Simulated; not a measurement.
A 78-atom cell of Pb vacancy + Br vacancy in orthorhombic CsPbBr3, charge −1, off equilibrium (a step of a relaxation). Computed with PBE, PAW (plane waves to 420 eV). 1×2×1 shifted k-points, no spin polarisation. The relaxation began from host sites, with small random moves.

```
78
Lattice="17.062 0.000 0.000 0.000 11.893 0.000 0.000 0.000 16.525" Properties=species:S:1:pos:R:3 pbc="T T T"
Cs     0.500     2.976     8.140
Cs     3.765     8.921     3.992
Cs     4.769     2.982     4.261
Cs     8.031     8.928     0.127
Pb     0.001     5.939     4.128
Pb     4.267     0.000     0.009
Pb     4.266     5.945    -0.009
Br     0.052     8.930     4.735
Br     1.742     6.406     1.665
Br     2.461     0.442     5.806
Br     2.513     5.495     5.805
Br     4.166     2.976     0.587
Br     4.375     8.913     7.674
Br     6.013     6.392     2.469
Br     6.003    11.442     2.458
Br     6.782     0.444     6.596
Br     6.779     5.496     6.600
Br     8.431     2.971     3.552
Cs     0.511     2.972    16.399
Cs     3.767     8.922    12.271
Cs     4.764     2.976    12.532
Cs     8.024     8.927     8.389
Pb    -0.005    -0.007    12.393
Pb     0.005     5.940    12.397
Pb     4.258     0.003     8.258
Pb     4.270     5.941     8.268
Br     0.111     8.927    12.973
Br     1.737     6.400     9.933
Br     1.743    11.445     9.938
Br     2.521     0.443    14.063
Br     2.513     5.491    14.065
Br     4.165     2.971     8.852
Br     4.365     8.922    15.947
Br     6.018     6.396    10.730
Br     6.017    11.444    10.720
Br     6.788     0.459    14.863
Br     6.777     5.495    14.858
Br     8.429     2.971    11.818
Cs     9.039     2.967     8.128
Cs    12.290     8.927     4.005
Cs    13.294     2.975     4.269
Cs    16.562     8.923     0.122
Pb     8.533     0.008     4.127
Pb     8.533     5.938     4.130
Pb    12.799    -0.008     0.002
Pb    12.790     5.942     0.004
Br     8.638     8.915     4.707
Br    10.269     6.399     1.663
Br    10.273    11.438     1.676
Br    11.055     0.460     5.799
Br    11.053     5.500     5.806
Br    12.688     2.965     0.580
Br    12.908     8.928     7.681
Br    14.543     6.405     2.457
Br    14.531    11.498     2.446
Br    15.313     0.459     6.590
Br    15.320     5.487     6.592
Br    16.925     3.014     3.581
Cs     9.031     2.977    16.403
Cs    12.299     8.926    12.260
Cs    13.301     2.965    12.521
Cs    16.562     8.914     8.399
Pb     8.536     0.001    12.387
Pb     8.525     5.944    12.399
Pb    12.791    -0.003     8.269
Pb    12.804     5.949     8.259
Br     8.642     8.912    12.975
Br    10.285     6.401     9.930
Br    10.277    11.450     9.928
Br    11.049     0.461    14.061
Br    11.052     5.500    14.069
Br    12.697     2.976     8.849
Br    12.898     8.926    15.940
Br    14.538     6.407    10.727
Br    14.546    11.434    10.724
Br    15.323     0.455    14.851
Br    15.316     5.486    14.855
Br    16.959     2.974    11.803
```

Which atoms (counted from 1) feel the largest forces, and how much energy is released by the end of this relaxation?


```json
[
 {"atom": "Pb65", "Fx": "0.87", "Fy": "0.17", "Fz": "-0.57", "size (eV/Å)": "1.05"},
 {"atom": "Pb25", "Fx": "-0.53", "Fy": "0.11", "Fz": "-0.69", "size (eV/Å)": "0.88"},
 {"atom": "Pb45", "Fx": "0.46", "Fy": "-0.08", "Fz": "0.71", "size (eV/Å)": "0.85"},
 {"atom": "Br56", "Fx": "-0.63", "Fy": "-0.08", "Fz": "0.47", "size (eV/Å)": "0.79"}
]
```
Relaxation lowers the energy by 0.96 eV.
